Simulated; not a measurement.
Base system: Cu₃Au in the Cu3Au type structure (space group Pm-3m, No. 221; a = 3.7346 Å; relaxed with 0.1 eV smearing).

Computed with plane-wave PAW DFT at the r2SCAN level (unnamed code 500 eV), no spin-orbit coupling.

Base values:

The pressure is 0.0 GPa and the band gap is zero.

It is then changed as follows: every lattice vector is stretched by 2.41 %, atoms relaxed at fixed cell.

Task: What does the calculation give for the energy relative to the base after the change?

Result: The energy grows by 31 meV/atom.

Task: Estimate the effect on the pressure.

Result: The pressure goes from zero to -9.5 GPa.

Task: What happens to the band gap?

Result: The band gap stays zero.

The cells carry an imposed strain or load. Whether these cells are dynamically stable was not tested. All final runs are without spin polarisation.
